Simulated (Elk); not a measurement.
Elk on PrAg (Pm-3m, 2 atoms in the cell)

The first run did not converge. Several remedies were tried. Method: DFT, PBEsol, all-electron FP-LAPW, Elk's shipped species files, APW+lo basis with extra local orbitals.

This input was run:

```
tasks
  0

xctype
  22

spinpol
  .true.

reducebf
  0.8

rgkmax
  8.0

gmaxvr
  14.0

nxlo
  2

lorbcnd
  .true.

lmaxi
  3

stype
  3

swidth
  0.00183747

avec
    7.1057462841    0.0000000000    0.0000000000
    0.0000000000    7.1057462841    0.0000000000
    0.0000000000    0.0000000000    7.1057462841

sppath
  'species/'

atoms
  2   : nspecies
  'Pr.in'   : spfname
  1   : natoms; atposl, bfcmt below
  0.5000000000  0.5000000000  0.5000000000    0.0 0.0 -0.5
  'Ag.in'   : spfname
  1   : natoms; atposl, bfcmt below
  0.0000000000  0.0000000000  0.0000000000    0.0 0.0 0.0

ngridk
  7 7 7
```

Output (repeated stretches shortened):

```
│ Self-consistent loop started │
│ Loop number : 1 │
 total energy                :     -14469.9273573
 total moment                :   0.3304172661
│ Loop number : 2 │
 total energy                :     -14475.7651001
 total moment                :   0.3624756152
RMS change in Kohn-Sham potential (target) :    2.489725437     (  0.1000000000E-05)
Absolute change in total energy (target)   :    5.837742810     (  0.1000000000E-03)
│ Loop number : 3 │
 total energy                :     -14465.6692315
 total moment                :   0.3813559342
RMS change in Kohn-Sham potential (target) :    2.473684623     (  0.1000000000E-05)
Absolute change in total energy (target)   :    8.636432910     (  0.1000000000E-03)
│ Loop number : 4 │
   [... lines left out ...]
Absolute change in total energy (target)   :   0.2808176014E-03 (  0.1000000000E-03)
│ Loop number : 198 │
 total energy                :     -14554.2466038
 total moment                :   -2.612031876
RMS change in Kohn-Sham potential (target) :   0.9060786403E-05 (  0.1000000000E-05)
Absolute change in total energy (target)   :   0.1435787217E-03 (  0.1000000000E-03)
│ Loop number : 199 │
 total energy                :     -14554.2466655
 total moment                :   -2.612031364
RMS change in Kohn-Sham potential (target) :   0.8323541481E-05 (  0.1000000000E-05)
Absolute change in total energy (target)   :   0.2575906365E-04 (  0.1000000000E-03)
│ Loop number : 200 │
Reached self-consistent loops maximum

Energies :
 Fermi                       :     0.272149358283
 xc effective B-field        :    -0.646430670160E-01
 external B-field            :      0.00000000000
 total energy                :     -14554.2467272
 (external B-field energy excluded from total)

Density of states at Fermi energy :    441.6985941
 (states/Hartree/unit cell)

Estimated indirect band gap :   0.1315392248E-03
 from k-point      2 to k-point      1
Estimated direct band gap   :   0.8231163607E-03
 at k-point      8

Charges :
 core                        :    74.00000000
 valence                     :    32.00000000
 interstitial                :    3.279559186
 muffin-tins (core leakage)
  species :    1 (Pr)
   atom    1                 :    56.74379152     (  0.8981167107E-04)
  species :    2 (Ag)
   atom    1                 :    45.97664929     (  0.1294214513E-08)
 total in muffin-tins        :    102.7204408
 total calculated charge     :    106.0018583
 total charge                :    106.0000000
 error                       :   0.1858302251E-02

Moments :
 interstitial                :  -0.2581631492
 muffin-tins
  species :    1 (Pr)
   atom    1                 :   -2.292513668
  species :    2 (Ag)
   atom    1                 :  -0.6135968046E-01
 total in muffin-tins        :   -2.353873349
 total moment                :   -2.612036498

│ Self-consistent loop stopped │
```

### Question
Which changes of the SCF settings fix it?

### Answer
This is not unique; one that fits is Convergence came with: broydpm: default → 0.02 0.15; broydpm: default → 0.2 0.15; swidth: 0.00183747 Ha → 0.00734986 Ha. The two broydpm runs agree within 1 meV/atom. The wider smearing gives a clearly lower free energy, mostly through its larger electronic entropy term, so that run's energy can't be compared with the others.

```csv
change,ending,iterations,free energy (eV/atom),size of net moment (μB/atom)
broydpm: default → 0.02 0.15,converged,142,-198020.6252,1.31
broydpm: default → 0.2 0.15,converged,42,-198020.6260,1.31
mixtype: default → 0,not converged,200,–,–
swidth: 0.00183747 Ha → 0.00734986 Ha,converged,37,-198020.9216,1.30
```

The starting cell comes from a database of computed structures (which also holds hypothetical and non-ambient phases and stackings), without a prior relaxation at this level. Its lattice was rescaled by a random factor within 2.5 % of one. Spin-orbit coupling is off.
